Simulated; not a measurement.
## CoGe2 (space group Cmce, No. 64; non-magnetic; a cell from a computed database, its experimental status unchecked)

```yaml
crystal:
  lattice:
    - [5.39552, -2.80085, 0.00000]
    - [5.39552, 2.80085, 0.00000]
    - [0.00000, 0.00000, 5.60363]
  atoms:
    - { symbol: Co, position: [0.61691, 0.61691, 0.00000] }
    - { symbol: Co, position: [0.38309, 0.38309, 0.00000] }
    - { symbol: Co, position: [0.88309, 0.88309, 0.50000] }
    - { symbol: Co, position: [0.11691, 0.11691, 0.50000] }
    - { symbol: Ge, position: [0.65840, 0.34160, 0.65821] }
    - { symbol: Ge, position: [0.34160, 0.65840, 0.34179] }
    - { symbol: Ge, position: [0.84160, 0.15840, 0.15821] }
    - { symbol: Ge, position: [0.15840, 0.84160, 0.84179] }
    - { symbol: Ge, position: [0.99811, 0.50189, 0.75000] }
    - { symbol: Ge, position: [0.00189, 0.49811, 0.25000] }
    - { symbol: Ge, position: [0.50189, 0.99811, 0.25000] }
    - { symbol: Ge, position: [0.49811, 0.00189, 0.75000] }
```

Method: Kohn–Sham DFT with the r2SCAN functional, run with PAW and 500 eV plane waves, no spin-orbit coupling, earlier PAW set. Settings: 8×8×7 k-points, 0.05 eV Fermi–Dirac smearing.

The volume per atom is 14.11 Å³. The density is 8.01 g/cm³, the band gap is zero and the total energy is -4579.136 eV/atom (σ→0; compares only within this code and set-up).

Stability against distortions was not tested. Starting moments died away, wholly or in part, for the base; another magnetic solution may exist. All final runs are without spin polarisation.
